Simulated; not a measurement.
Data:

```
CELL_PARAMETERS angstrom
      0.00000     4.04545     3.98477
      4.04545     0.00000     3.98477
      4.04545     4.04545     0.00000
ATOMIC_POSITIONS crystal
  K  0.25000 0.25000 0.25000
  K  0.75000 0.75000 0.75000
  Te 0.00000 0.00000 0.00000
```

No spin polarisation.

Method: DFT with PBEsol, PAW potentials and a 420 eV plane-wave cutoff, spin-orbit coupling left out. k-mesh 7×7×7 (Γ-centred); smearing 0.05 eV (Fermi–Dirac).

Estimate the space group.

I4/mmm (No. 139).

What is the computed electron mass?

0.29 mₑ (at Γ).

With Te present, leaving out spin-orbit coupling can change the band edges. The levels and masses belong to the bands next to the band gap. The cells carry an imposed strain or load. Effective masses come from finite differences of ±0.01 Å⁻¹. No phonon test of stability was made. The cell was made from K₂Te in the anti-fluorite structure (space group Fm-3m, No. 225) by this change: uniaxial strain ε_zz = −1.50 %.
